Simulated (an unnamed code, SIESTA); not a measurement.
## Code comparison for GaGeTe2 (P-3m1, 8 atoms in the cell)

Self-consistent single point.

```
GaGeTe2
1.0
    4.22175     0.00000     0.00000
   -2.11088     3.65614     0.00000
    0.00000     0.00000    17.26808
Ga Ge Te
2 2 4
Direct
  0.33333   0.66667   0.32700
  0.66667   0.33333   0.67300
  0.66667   0.33333   0.82534
  0.33333   0.66667   0.17466
  0.33333   0.66667   0.90134
  0.66667   0.33333   0.09866
  0.66667   0.33333   0.39997
  0.33333   0.66667   0.60003
```

Shared settings, as the unnamed code writes them: kpoints.mp_grid.grid = 5 5 1; magnetization.spin_orbit = true; scf.occupations.method = gaussian; scf.occupations.width = 0.01 Ry. Potentials and cutoffs stand in the table.

```tsv
code	model	pressure (GPa)	largest force (eV/Å)	cutoff
SIESTA	GGA PBEsol with spin-orbit coupling, numerical atomic orbitals DZP, PseudoDojo PBEsol fully relativistic norm-conserving potentials (rewritten from UPF to PSML)	–	0.369	grid 350 Ry
unnamed code	PBEsol with spin-orbit coupling, PAW files made with PBE	-2.03	0.159	30.9 Ry
```

Size of the force on each atom (eV/Å): On every atom the forces from SIESTA and unnamed-code point in opposite directions along c, so the sizes understate the disagreement.

```json
[
 {"code": "SIESTA", "Ga1": "0.147", "Ga2": "0.147", "Ge3": "0.297", "Ge4": "0.297", "Te5": "0.369", "Te6": "0.369", "Te7": "0.176", "Te8": "0.176"},
 {"code": "unnamed code", "Ga1": "0.077", "Ga2": "0.077", "Ge3": "0.081", "Ge4": "0.081", "Te5": "0.159", "Te6": "0.159", "Te7": "0.150", "Te8": "0.150"}
]
```

A dash marks a value that a program does not give, or that is left out as unsure.

No clean gap comes from SIESTA and the unnamed code: levels at the Fermi energy touch, overlap or are partly filled at this smearing.

The sizes of the largest force differ by 0.210 eV/Å, but as the forces point in opposite directions, the forces themselves differ by far more.

SIESTA uses small atom-centred bases, whose incompleteness enters pressures, forces and empty levels differently from a plane-wave cutoff.

The shared mesh is coarse (it stands for a supercell whose shortest vector is 17 Å), so the values are not converged in it.

The starting cell comes from a database of computed structures (which also holds hypothetical and non-ambient phases and stackings), without a prior relaxation at this level.

Left out of this page: Elk (with a known weakness of the program).

Keys are those of the unnamed code.
